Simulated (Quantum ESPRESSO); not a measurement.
Convergence study of the plane-wave cutoff for C (R-3m, 2 atoms in the cell)

```
C
1.0
    1.26743    -0.73175     2.06971
    0.00000     1.46350     2.06971
   -1.26743    -0.73175     2.06971
C
2
Direct
  0.00805   0.00805   0.00805
  0.25000   0.25000   0.25000
```

Method of the run: PBE, PSlibrary PAW (PBE, semicore) pseudopotentials (plane waves; Quantum ESPRESSO).

Base settings: ecutwfc = 45 Ry; ecutrho = 360 Ry; occupations = smearing; smearing = fermi-dirac; degauss = 0.000734986 Ry; potentials = {C: C.pbe-n-kjpaw_psl.1.0.0.UPF}; K_POINTS = automatic 10 10 10 0 0 0; conv_thr = 1e-08 Ry; mixing_beta = 0.3.

Moved along: ecutrho.

The second cell is the first with its lattice scaled by 0.98.

The mesh stays at the base's, so the ladder's end is converged at best in this setting alone.

Only quantities that move along the ladder and can be compared are tabulated.

The count of work is k-points × plane waves × bands × iterations; it is no time. 

The starting cell has typed, rounded lattice constants, without a prior relaxation at this level. Its lattice was rescaled by up to half a per cent. One atom was moved a little off its site on purpose. In the base run, with a pressure of about -4 GPa the cell is away from its equilibrium volume at this level. In the base run, forces exceed 1 eV/Å.

```csv
ecutwfc,free energy less the last step's (meV/atom),energy of the compressed cell less the first (meV/atom),pressure (GPa),largest difference of a force vector from the last step's (eV/Å),count of work / last
15.5 Ry,2429.59,164.38,-102.39,0.041,0.049
18 Ry,1292.75,106.33,-73.12,0.457,0.061
22 Ry,563.34,24.51,-45.54,0.269,0.077
25 Ry,331.45,16.54,-32.95,0.077,0.093
27 Ry,230.87,18.00,-26.38,0.000,0.10
36 Ry,25.01,23.30,-6.95,0.009,0.16
40 Ry,11.44,21.84,-4.38,0.001,0.18
45 Ry,7.89,21.65,-3.55,0.002,0.19
50 Ry,7.17,21.55,-3.53,0.002,0.26
54 Ry,6.14,21.67,-3.65,0.002,0.33
61 Ry,3.66,21.73,-3.70,0.002,0.51
79 Ry,0.55,21.72,-3.40,0.000,0.63
108 Ry,0.00,21.73,-3.36,0.000,1.0
```

Coarsest ecutwfc that holds the free energy within 5 meV/atom of the last step, with all finer ones: 61 Ry; the step before is off by 6.1 meV/atom.

Coarsest ecutwfc that holds the energy of the compressed cell less the first within 0.2 meV/atom of the last step, with all finer ones: 40 Ry, at 0.18 of the last step's count of work; the step before is off by 1.6 meV/atom.

Coarsest ecutwfc that holds the forces within 0.02 eV/Å of the last step, with all finer ones: 27 Ry, at 0.10 of the last step's count of work; the step before is off by 0.077 eV/Å.

The energy difference between the two cells stays within 1 meV/atom of the last step's from 40 Ry on, the total only from 79 Ry on: much of the error is common to both cells and cancels.

Two neighbours can agree and both be off: 45 Ry and 50 Ry differ by 0.72 meV/atom in the free energy, yet lie about 7.2 meV/atom from the last step.

At the lowest cutoff the pressure lies 99.0 GPa under the last step's, the usual sign of Pulay stress in an incomplete plane-wave basis.
